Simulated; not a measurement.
The reference is K₂S in the anti-fluorite structure (space group Fm-3m, No. 225; a = 7.462 Å). Axes: x, y, z lie along the cube axes.

Calculations: plane-wave PAW DFT at the PBE level (unnamed code 420 eV), spin-orbit coupling left out.

For the base:

| Quantity | Result |
|---|---|
| Band gap | 2.32 eV |
| Pressure | 0.01 GPa |
| Smallest direct gap | 2.50 eV |

Now apply this change: uniaxial strain ε_xx = −5.14 %, all other strain components held at zero; the atoms relax in the strained cell.

Task: What does the calculation give for the band gap after the change?

Result: The band gap increases by 0.10 eV, from 2.32 eV to 2.42 eV.

Task: What happens to the pressure?

Result: The pressure (mean of the normal stresses, compression positive) increases by 1.056 GPa (0.01 GPa → 1.06 GPa).

Task: Predict the new energy relative to the base.

Result: The energy rises by 10 meV/atom.

Task: Predict the new smallest direct gap.

Result: The smallest direct gap grows by 0.14 eV to 2.64 eV.

Stability against distortions was not tested.
